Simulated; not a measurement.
Data:

```yaml
crystal:
  lattice:
    - [2.76654, 0.00000, 0.00000]
    - [0.00000, 2.76654, 0.00000]
    - [1.38327, -1.38327, 2.02779]
  atoms:
    - { symbol: Pt, position: [0.00000, 0.00000, 0.00000] }
```

No spin polarisation.

The values are results of PBE, scalar-relativistic without spin-orbit coupling, not measurements. k-mesh 28×28×28 (Γ-centred); smearing 0.1 eV (Fermi–Dirac).

**Question.** What is the computed mean in-plane stress (compression positive)?

**Answer.** +3.8 GPa.

**Question.** Estimate the band gap.

**Answer.** Zero.

The cells carry an imposed strain or load. No phonon test of stability was made. The final runs are not spin-polarised. The cell was made from Pt in the fcc (Cu type) structure (space group Fm-3m, No. 225) by this change: biaxial strain −1.50 %, plane normal [001], relaxed out of plane.
